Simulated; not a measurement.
Li2O, thickness series

Start from Li₂O in the anti-fluorite structure (space group Fm-3m, No. 225).

```
Li2O
1.0
    0.00000     2.31307     2.31307
    2.31307     0.00000     2.31307
    2.31307     2.31307     0.00000
O Li
1 2
Direct
  0.00000   0.00000   0.00000
  0.25000   0.25000   0.25000
  0.75000   0.75000   0.75000
```

Cartesian axes are those of the cell as printed.

Free-standing slabs (3 atom(s) a layer) normal to [111] with 15 Å of vacuum; in-plane cell held at bulk.

Levels (PAW): PBE (420 eV, no SOC); r2SCAN (500 eV, no spin-orbit coupling).

The base cell above is that of PBE; each level relaxes its own structures.

```json
[
 {"case": "1 layer", "shift of the gap caused by the change, PBE": "-2.36 eV", "shift of the gap caused by the change, r2SCAN": "…"},
 {"case": "2 layers", "shift of the gap caused by the change, PBE": "-2.10 eV", "shift of the gap caused by the change, r2SCAN": "-2.42 eV"},
 {"case": "3 layers", "shift of the gap caused by the change, PBE": "-2.02 eV", "shift of the gap caused by the change, r2SCAN": "-2.34 eV"},
 {"case": "4 layers", "shift of the gap caused by the change, PBE": "-1.99 eV", "shift of the gap caused by the change, r2SCAN": "…"},
 {"case": "5 layers", "shift of the gap caused by the change, PBE": "-1.98 eV", "shift of the gap caused by the change, r2SCAN": "-2.32 eV"},
 {"case": "6 layers", "shift of the gap caused by the change, PBE": "-1.98 eV", "shift of the gap caused by the change, r2SCAN": "…"}
]
```

Task: Complete the table.

Result: 
- 1 layer, shift of the gap caused by the change, r2SCAN: -2.70 eV
- 4 layers, shift of the gap caused by the change, r2SCAN: -2.32 eV
- 6 layers, shift of the gap caused by the change, r2SCAN: -2.31 eV

PBE lies above r2SCAN in every row, by 0.32 eV to 0.34 eV. Near ties aside, they put the cases in the same order.

Stability against distortions was not tested.
